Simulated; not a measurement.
Band offset of AlP/GaP (001) on AlP by the potential line-up, from a (001) superlattice of 8 double layers of AlP and 10 of GaP (both in the zinc blende type), in-plane lattice that of AlP; the cell holds Al8P18Ga10. Offsets are the edge of GaP less that of AlP.

Values marked by level come from PBE (plane waves to 420 eV, PAW); HSE06 (plane waves to 420 eV, PAW). Geometries and values that name no level are of the first. Spin–orbit coupling is left out; PBE gaps are too small against experiment. Its k-point mesh 6×6×1, Fermi–Dirac width 0.01 eV. HSE06 ran on meshes of its own (5×5×4); its edges and gaps are taken over the mesh and over extra points off it, mostly where PBE has its edges.

```tsv
quantity (eV)	AlP	GaP
valence edge over the bulk's mean potential (HSE06)	2.187	2.930
conduction edge over the same (HSE06)	4.504	5.255
```

In the superlattice the mean electrostatic potential energy in GaP lies -0.209 eV against that in AlP (PBE).

Task: Work out the offsets and the type of alignment.

Result: Valence: 2.930 − (2.187) + (-0.209) = +0.53 eV. Conduction: 5.255 − (4.504) + (-0.209) = +0.54 eV. The junction is type II (staggered).
